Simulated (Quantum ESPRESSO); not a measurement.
# A self-consistent single point of Te2MoWSeS (P3m1, 12 atoms in the cell) with Quantum ESPRESSO

Level of theory: PBEsol, GBRV 1.5 ultrasoft (PBESOL) pseudopotentials (plane waves; Quantum ESPRESSO).

Input:

```fortran
&control
 calculation = 'scf',
 prefix = 'pwscf',
 outdir = './work',
 pseudo_dir = './',
 verbosity = 'high',
 tprnfor = .true.,
 tstress = .true.,
/
&system
 ibrav = 0,
 nat = 12,
 ntyp = 5,
 ecutwfc = 40,
 ecutrho = 320,
 occupations = 'smearing',
 smearing = 'gaussian',
 degauss = 0.0073499,
/
&electrons
 conv_thr = 1.0d-10,
 mixing_beta = 0.7,
/
ATOMIC_SPECIES
Te   127.6000  te_pbesol_v1.uspp.F.UPF
Mo    95.9500  mo_pbesol_v1.uspp.F.UPF
W    183.8400  w_pbesol_v1.2.uspp.F.UPF
Se    78.9710  se_pbesol_v1.uspp.F.UPF
S     32.0600  s_pbesol_v1.4.uspp.F.UPF
ATOMIC_POSITIONS angstrom
Te    0.00000000    2.00949657    1.80279960
Te    0.00000000    2.00949657   16.67361853
Te    0.00000000    2.00949657    5.63934412
Te    0.00000000    2.00949657   20.53274261
Mo    0.00000000    0.00000000    3.72008153
Mo    0.00000000    2.00949657   11.16301751
W     0.00000000    0.00000000   18.60357670
W     0.00000000    2.00949657   26.04928562
Se    0.00000000    0.00000000   27.74314874
Se    0.00000000    0.00000000   24.35383796
S     0.00000000    0.00000000   12.69803146
S     0.00000000    0.00000000    9.62721131
K_POINTS automatic
11 11 1  0 0 0
CELL_PARAMETERS bohr
   6.57728657     0.00000000     0.00000000
  -3.28864329     5.69609726     0.00000000
   0.00000000     0.00000000    74.85821797
```

Output, abridged:

```
     Message from routine setup:
     using ibrav=0 with symmetry is DISCOURAGED, use correct ibrav instead
     G-vector sticks info
     --------------------
     sticks:   dense  smooth     PW     G-vecs:    dense   smooth      PW
     Sum         955     475    151               271489    95779   15855

     bravais-lattice index     =            0
     lattice parameter (alat)  =       6.5773  a.u.
     unit-cell volume          =    2804.5530 (a.u.)^3
     number of atoms/cell      =           12
     number of atomic types    =            5
     number of electrons       =       104.00
     number of Kohn-Sham states=           62
     kinetic-energy cutoff     =      40.0000  Ry
     charge density cutoff     =     320.0000  Ry
     scf convergence threshold =      1.0E-10
     mixing beta               =       0.7000
     number of iterations used =            8  plain     mixing
     Exchange-correlation= SLA  PW   PSX  PSC
                           (   1   4  10   8   0   0   0)

     crystal axes: (cart. coord. in units of alat)
               a(1) = (   1.000000   0.000000   0.000000 )
               a(2) = (  -0.500000   0.866025   0.000000 )
               a(3) = (   0.000000   0.000000  11.381322 )

     reciprocal axes: (cart. coord. in units 2 pi/alat)
               b(1) = (  1.000000  0.577350 -0.000000 )
               b(2) = (  0.000000  1.154701  0.000000 )
               b(3) = (  0.000000 -0.000000  0.087863 )

     ./te_pbesol_v1.uspp.F.UPF
     Pseudo is Ultrasoft + core correction, Zval =  6.0
     Using radial grid of  891 points,  5 beta functions with:
     Q(r) pseudized with  6 coefficients,  rinner =    1.800   1.800   1.800
                                                       1.800   1.800

     ./mo_pbesol_v1.uspp.F.UPF
     Pseudo is Ultrasoft + core correction, Zval = 14.0
     Using radial grid of  889 points,  6 beta functions with:
   [... lines left out ...]
         6        Mo     tau(   6) = (  0.3333333  0.6666667  0.2818000  )
         7        W      tau(   7) = (  0.0000000  0.0000000  0.4696300  )
         8        W      tau(   8) = (  0.3333333  0.6666667  0.6575900  )
         9        Se     tau(   9) = (  0.0000000  0.0000000  0.7003500  )
        10        Se     tau(  10) = (  0.0000000  0.0000000  0.6147900  )
        11        S      tau(  11) = (  0.0000000  0.0000000  0.3205500  )
        12        S      tau(  12) = (  0.0000000  0.0000000  0.2430300  )

     number of k points=    16  Gaussian smearing, width (Ry)=  0.0073
                       cart. coord. in units 2pi/alat
        k(    1) = (   0.0000000   0.0000000   0.0000000), wk =   0.0165289
        k(    2) = (   0.0000000   0.1049728   0.0000000), wk =   0.0991736
        k(    3) = (   0.0000000   0.2099456   0.0000000), wk =   0.0991736
   [... 13 lines left out ...]

     Dense  grid:   271489 G-vectors     FFT dimensions: (  40,  40, 432)

     Smooth grid:    95779 G-vectors     FFT dimensions: (  27,  27, 320)

     Initial potential from superposition of free atoms

     starting charge     103.7964, renormalised to     104.0000

     negative rho (up, down):  1.249E-01 0.000E+00
     Self-consistent Calculation

     iteration #  1     ecut=    40.00 Ry     beta= 0.70
     Davidson diagonalization with overlap

---- Real-time Memory Report at c_bands before calling an iterative solver
          1739 MiB given to the printing process from OS
           392 MiB allocation reported by mallinfo(arena+hblkhd)
------------------
     ethr =  1.00E-02,  avg # of iterations =  2.9

     negative rho (up, down):  1.435E-01 0.000E+00

     total energy              =     -10.94451791 Ry
     estimated scf accuracy    <     915.20686680 Ry

     iteration #  2     ecut=    40.00 Ry     beta= 0.70
     Davidson diagonalization with overlap

---- Real-time Memory Report at c_bands before calling an iterative solver
          1995 MiB given to the printing process from OS
           432 MiB allocation reported by mallinfo(arena+hblkhd)
------------------
     ethr =  1.00E-02,  avg # of iterations = 51.8

     negative rho (up, down):  1.305E-01 0.000E+00

     total energy              =   -1080.81231374 Ry
   [... lines left out ...]
     estimated scf accuracy    <   16345.84943500 Ry

   [... 70 blocks of this kind left out ...]

     iteration # 74     ecut=    40.00 Ry     beta= 0.70
     Davidson diagonalization with overlap

---- Real-time Memory Report at c_bands before calling an iterative solver
          2020 MiB given to the printing process from OS
           455 MiB allocation reported by mallinfo(arena+hblkhd)
------------------
     ethr =  1.60E-13,  avg # of iterations =  5.1

     negative rho (up, down):  1.313E-01 0.000E+00

     total energy              =    -837.40404773 Ry
     estimated scf accuracy    <          1.0E-09 Ry

     iteration # 75     ecut=    40.00 Ry     beta= 0.70
     Davidson diagonalization with overlap

---- Real-time Memory Report at c_bands before calling an iterative solver
          2020 MiB given to the printing process from OS
           455 MiB allocation reported by mallinfo(arena+hblkhd)
------------------
     ethr =  1.60E-13,  avg # of iterations =  4.5

     negative rho (up, down):  1.313E-01 0.000E+00
     End of self-consistent calculation

          k = 0.0000 0.0000 0.0000 ( 12091 PWs)   bands (ev):

   -69.8632 -69.0027 -56.9402 -55.7232 -33.9665 -33.9539 -33.9539 -33.2126
   -33.0884 -33.0884 -30.9637 -30.9637 -30.9330 -29.9173 -29.7224 -29.7224
    -9.6539  -9.1425  -8.5927  -8.0252  -7.9267  -7.7214  -7.1217  -7.0094
    -1.2076  -0.7957  -0.5981  -0.0585   1.4086   1.4086   2.1451   2.1451
     2.1949   2.3891   2.3891   2.5830   2.9038   3.1026   3.1026   3.3046
     3.6641   3.6641   3.6957   3.6957   4.1030   4.2214   4.4002   4.4002
     4.5048   4.5166   4.5166   4.7106   6.2449   6.2449   6.5473   6.5473
     6.9055   6.9055   7.0468   7.0468   8.1307   8.1307

     occupation numbers
     1.0000   1.0000   1.0000   1.0000   1.0000   1.0000   1.0000   1.0000
     1.0000   1.0000   1.0000   1.0000   1.0000   1.0000   1.0000   1.0000
     1.0000   1.0000   1.0000   1.0000   1.0000   1.0000   1.0000   1.0000
     1.0000   1.0000   1.0000   1.0000   1.0000   1.0000   1.0000   1.0000
     1.0000   1.0000   1.0000   1.0000   1.0000   1.0000   1.0000   1.0000
     1.0000   1.0000   1.0000   1.0000   1.0000   1.0000   1.0000   1.0000
     1.0000   1.0000   1.0000   1.0000   0.0000   0.0000   0.0000   0.0000
     0.0000   0.0000   0.0000   0.0000   0.0000   0.0000

          k = 0.0000 0.1050 0.0000 ( 12095 PWs)   bands (ev):

   -69.8629 -69.0024 -56.9393 -55.7224 -33.9649 -33.9633 -33.9562 -33.2111
   -33.0977 -33.0907 -30.9751 -30.9664 -30.9309 -29.9152 -29.7334 -29.7250
    -9.5586  -9.0625  -8.5441  -7.9173  -7.8777  -7.6027  -7.0306  -6.9182
    -1.0748  -0.6780  -0.4681   0.0759   1.2060   1.4961   1.8119   1.9985
     2.1448   2.2371   2.2539   2.5839   2.6626   2.9345   3.2205   3.3287
     3.3723   3.4249   3.7688   3.7933   4.1227   4.2086   4.2457   4.3231
     4.3360   4.3811   4.4625   4.5744   6.1379   6.4092   6.4158   6.4413
     6.6839   6.7217   6.9229   7.0835   7.5759   7.6180

     occupation numbers
     1.0000   1.0000   1.0000   1.0000   1.0000   1.0000   1.0000   1.0000
     1.0000   1.0000   1.0000   1.0000   1.0000   1.0000   1.0000   1.0000
   [... lines left out ...]
     the Fermi energy is     5.0380 ev
!    total energy              =    -837.40404773 Ry
   [... lines left out ...]

     Forces acting on atoms (cartesian axes, Ry/au):

     atom    1 type  1   force =     0.00000000    0.00000000    0.04760404
     atom    2 type  1   force =     0.00000000    0.00000000    0.04920669
     atom    3 type  1   force =     0.00000000    0.00000000   -0.04571829
     atom    4 type  1   force =    -0.00000000   -0.00000000   -0.04887918
     atom    5 type  2   force =     0.00000000   -0.00000000   -0.00002237
     atom    6 type  2   force =     0.00000000    0.00000000   -0.00021650
     atom    7 type  3   force =     0.00000000   -0.00000000    0.00011876
     atom    8 type  3   force =     0.00000000    0.00000000   -0.00003806
     atom    9 type  4   force =     0.00000000    0.00000000   -0.05562526
     atom   10 type  4   force =     0.00000000    0.00000000    0.05327543
     atom   11 type  5   force =     0.00000000    0.00000000   -0.04754856
     atom   12 type  5   force =     0.00000000   -0.00000000    0.04784330

     Total force =     0.140175     Total SCF correction =     0.000025

     negative rho (up, down):  1.313E-01 0.000E+00
          total   stress  (Ry/bohr**3)                   (kbar)     P=      -74.20
  -0.00049546  -0.00000000   0.00000000          -72.88       -0.00        0.00
  -0.00000000  -0.00049546   0.00000000           -0.00      -72.88        0.00
   0.00000000   0.00000000  -0.00052224            0.00        0.00      -76.82

   JOB DONE.
```

The run converged in 75 iterations.

The starting cell comes from a database of computed structures (which also holds hypothetical and non-ambient phases and stackings), without a prior relaxation at this level. Its lattice was rescaled by a random factor within 2.5 % of one. Spin polarisation is off. The cell is a slab of four different layers (MoTe2, MoS2, WTe2, WSe2) with a wide vacuum gap along c, so it has no equilibrium volume as a bulk crystal does. The pressure of about -7 GPa is averaged over the whole cell, vacuum included, and its sign shows that the layers are stretched at this level. Forces in this geometry exceed 1 eV/Å.

Cost on one core of a shared machine: roughly 70 min.
